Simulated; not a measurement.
**A computed series for W: response to strain**

Base system: W in the bcc (W type) structure (space group Im-3m, No. 229; a = 3.135 Å; relaxed with 0.1 eV smearing). Axes: x, y, z lie along the cube axes.

Strains are applied to the cell and any free atomic positions relax; under biaxial strain the out-of-plane vector relaxes too.

All numbers come from DFT with LDA, PAW potentials and a 420 eV plane-wave cutoff, no spin-orbit coupling.

Candidates:
(a) biaxial strain +1.50 %, plane normal [001], relaxed out of plane
(b) biaxial strain −0.50 %, plane normal [001], relaxed out of plane
(c) biaxial strain −2.00 %, plane normal [001], relaxed out of plane

Notes on the quantities. in-plane stress: mean in-plane stress (compression positive).

Task: Order them by in-plane stress, lowest first.

Result: (a) biaxial strain +1.50 %, plane normal [001], relaxed out of plane (-8.7 GPa), (b) biaxial strain −0.50 %, plane normal [001], relaxed out of plane (+3.1 GPa), (c) biaxial strain −2.00 %, plane normal [001], relaxed out of plane (+12.8 GPa)

No phonon test of stability was made. All final runs are without spin polarisation.
